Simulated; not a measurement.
We consider MgSe (model structure, started from the alpha GeTe type, Fm-3m, No. 225, 2 atoms in the cell), described by PBE0 (PAW).

Settings: plane-wave cutoff 500 eV, 8×8×8 k mesh, Fermi–Dirac smearing 0.05 eV, scalar-relativistic PAW data made under PBE.

Cell (relaxed with r²SCAN):

```cif
data_Mg4Se4
_chemical_formula_sum 'Mg4 Se4'
_space_group_name_H-M_alt 'Fm-3m'
_space_group_IT_number 225
_space_group_name_Hall '-F 4 2 3'
_cell_length_a 5.47211
_cell_length_b 5.47211
_cell_length_c 5.47211
_cell_angle_alpha 90.000
_cell_angle_beta 90.000
_cell_angle_gamma 90.000
loop_
_atom_site_label
_atom_site_type_symbol
_atom_site_symmetry_multiplicity
_atom_site_Wyckoff_symbol
_atom_site_fract_x
_atom_site_fract_y
_atom_site_fract_z
_atom_site_occupancy
Mg1 Mg 4 a 0.00000 0.00000 0.00000 1
Se1 Se 4 b 0.50000 0.50000 0.50000 1
```
(The calculation used a cell of 2 atoms; values per cell refer to that cell.)

Problem. Estimate the band gap that the calculation returns.

Solution. 
* **band gap**: 3.34 eV (on the SCF k mesh)

Note: exact exchange on metals is sensitive to the k mesh and can open a false gap; cell and atoms aren't relaxed at this level (pressure -0.2 GPa).

Spin–orbit coupling is not included.

A model structure was made by putting elements into a prototype or built by hand; here it ended with the formula and space group of a phase in our tables.
